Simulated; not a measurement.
Consider a periodic stack without vacuum, fluorite-type NiSi2 (0 0 1) on tetragonal BaTiO3 (0 0 1) (film strained to the substrate, started from cuts of the bulks and a machine-learned relaxation; slabs Ba4Ti4O12 and Ni4Si8, both on their bulk formulas): substrate slab Ba4Ti4O12, film Ni4Si8, surface cells [[0, 1], [-1, 0]] and [[1, 0], [1, 1]], film strained by +3.5 and +3.5 %, outermost planes BaO/OTi and Si/Ni as cut, which need not be the usual terminations. Its start:

```
CELL_PARAMETERS angstrom
      3.98572     0.00000    -0.00634
      0.00000     3.98572    -0.00403
      0.94918    -2.02257    28.95109
ATOMIC_POSITIONS crystal
  Ba 0.99030 0.01340 0.04102
  Ti 0.47640 0.54795 0.11433
  O  0.48595 0.52890 0.05100
  O  0.47003 0.06552 0.11927
  O  0.96903 0.56287 0.11938
  Ba 0.95963 0.09274 0.18917
  Ti 0.45250 0.62924 0.25914
  O  0.45280 0.59715 0.19495
  O  0.42835 0.12919 0.26470
  O  0.92591 0.62916 0.26478
  Ba 0.92478 0.16344 0.33395
  Ti 0.41297 0.69200 0.40385
  O  0.41580 0.66858 0.33976
  O  0.39334 0.21351 0.40988
  O  0.89117 0.71049 0.40981
  Ba 0.89043 0.23572 0.47991
  Ti 0.38374 0.75899 0.54788
  O  0.38158 0.74860 0.48392
  O  0.35639 0.30795 0.55403
  O  0.85389 0.80403 0.55416
  Ni 0.55462 0.02512 0.77433
  Ni 0.06750 0.46959 0.68924
  Ni 0.51590 0.13213 0.93947
  Ni 0.03546 0.59118 0.85673
  Si 0.06675 0.02138 0.73220
  Si 0.56344 0.52286 0.72955
  Si 0.57439 0.62233 0.64547
  Si 0.07348 0.96580 0.64628
  Si 0.02358 0.11191 0.90595
  Si 0.52373 0.61487 0.90627
  Si 0.54397 0.55207 0.81826
  Si 0.04289 0.06988 0.81854
```

The start was prepared with a machine-learned potential, and the result is one local minimum, with the in-plane cell held and forces under 0.04 eV/Å; the film can end far from its bulk form.

Calculation: PBE (plane waves to 420 eV, PAW). Spin–orbit coupling is left out; the runs are not spin-polarised; PBE gaps are too small against experiment. Its k-point mesh 8×8×1, Fermi–Dirac width 0.05 eV.

Task: Predict the relaxed interface.

Result (only the most numerous kinds of contact are listed, so the bond between the outermost Ni and the O of the BaO plane is left out):
- interface area = 15.9 Å²
- period = 27.49 Å
- heights between the nearest atoms of the two slabs at the two interfaces = 1.61 and 1.90 Å
- Ba–Ni contacts across the interfaces within 1.22 times the sum of covalent radii = 4, mean 3.40 Å
- Ba–Si contacts across the interfaces within 1.22 times the sum of covalent radii = 4, mean 3.64 Å
- Si–Ti contacts across the interfaces within 1.22 times the sum of covalent radii = 4, mean 2.83 Å
- O–Si contacts across the interfaces within 1.22 times the sum of covalent radii = 2, mean 1.79 Å
